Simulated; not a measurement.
Results of PBE-D4 (PAW) for antifluorite Li2Te.

Settings: plane-wave cutoff 520 eV, 10×10×10 k mesh, Fermi–Dirac smearing 0.01 eV, scalar-relativistic PAW data made under PBE.

The cell is scaled about its equilibrium volume:

```json
[
 {"V (Å³/atom)": "20.774", "P (GPa)": "1.98", "direct gap at Γ (eV)": "3.567", "smallest gap on the k mesh (eV)": "2.364"},
 {"V (Å³/atom)": "21.216", "P (GPa)": "1.25", "direct gap at Γ (eV)": "3.479", "smallest gap on the k mesh (eV)": "2.396"},
 {"V (Å³/atom)": "21.658", "P (GPa)": "0.60", "direct gap at Γ (eV)": "3.394", "smallest gap on the k mesh (eV)": "2.425"},
 {"V (Å³/atom)": "22.100", "P (GPa)": "0.00", "direct gap at Γ (eV)": "3.313", "smallest gap on the k mesh (eV)": "2.453"},
 {"V (Å³/atom)": "22.542", "P (GPa)": "-0.54", "direct gap at Γ (eV)": "3.234", "smallest gap on the k mesh (eV)": "2.478"},
 {"V (Å³/atom)": "22.984", "P (GPa)": "-1.03", "direct gap at Γ (eV)": "3.159", "smallest gap on the k mesh (eV)": "2.502"},
 {"V (Å³/atom)": "23.426", "P (GPa)": "-1.47", "direct gap at Γ (eV)": "3.087", "smallest gap on the k mesh (eV)": "2.525"}
]
```

The fundamental gap (2.45 eV at the equilibrium volume, with added k points) lies elsewhere than Γ–Γ.

Spin–orbit coupling is not included; with these elements it can move the gap by several tenths of an eV or more.
